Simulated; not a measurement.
InP under load (space group I-4m2), PBEsol with spin-orbit coupling, rigid bands. Condition of this run: uniaxial stress zz = 2 GPa (compression positive) (the target of the relaxation). Band gap 0.46 eV, N_c = 3.26e17 cm⁻³ and N_v = 4.11e18 cm⁻³ at 300 K, conductivity masses along z (a = (0.00, 2.98, 2.83) Å; b = (2.98, 0.00, 2.83) Å; c = (2.98, 2.98, 0.00) Å) of 0.0498 mₑ (electrons) and 0.140 mₑ (holes). Take k_BT = 0.02585 eV.

What thermal injection velocity √(2k_BT/πm) limits a ballistic channel along the direction named?

2.41e7 cm/s for electrons and 1.44e7 cm/s for holes, a ratio of √(m_h/m_e) = 1.68, for dilute carriers.

Find the intrinsic carrier density and the intrinsic Fermi level.

n_i = √(N_c N_v) exp(−E_g/2k_BT) = 1.16e18 × exp(−8.90) = 1.6e14 cm⁻³. The level lies (k_BT/2) ln(N_v/N_c) = 33 meV from mid-gap (positive towards the conduction band). Each 0.1 eV added to the gap lowers n_i by a factor of 6.9.

Rigid bands with the computed gap; masses take one relaxation time for all states.
